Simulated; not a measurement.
What electrons 2.0×10^21 cm⁻³ does to CdSe

The reference is CdSe in the wurtzite structure (space group P6_3mc, No. 186; a = 4.383 Å, c = 7.154 Å).

Now apply this change: 0.238 electrons added to each cell, a density of 2.0×10^21 cm⁻³, with a uniform compensating background at fixed cell and a 300 K Fermi–Dirac width.

Computed with PBE, spin-orbit coupling left out. Settings: 16×16×8 k-points, 0.0259 eV Fermi–Dirac smearing.

The gap between the host's bands drops by 0.05 eV to 0.49 eV and the gap character remains direct at Γ. The largest internal atomic displacement is 0.001 Å and the Fermi level relative to the doped band's edge (positive inside the band; to 0.05 eV) comes out as +1.85 eV.

Final structure:

```
CdSe
1.0
    4.38272     0.00000     0.00000
   -2.19136     3.79554     0.00000
    0.00000     0.00000     7.15447
Cd Se
2 2
Direct
  0.66667   0.33333   0.00061
  0.33333   0.66667   0.50061
  0.66667   0.33333   0.62459
  0.33333   0.66667   0.12459
```
Cell charge -0.238026.

Carriers are added with a uniform compensating background; total energy and stress of such cells depend on the potential's zero and are not compared. Relaxations can't break the symmetry they start with, and stability was not tested.
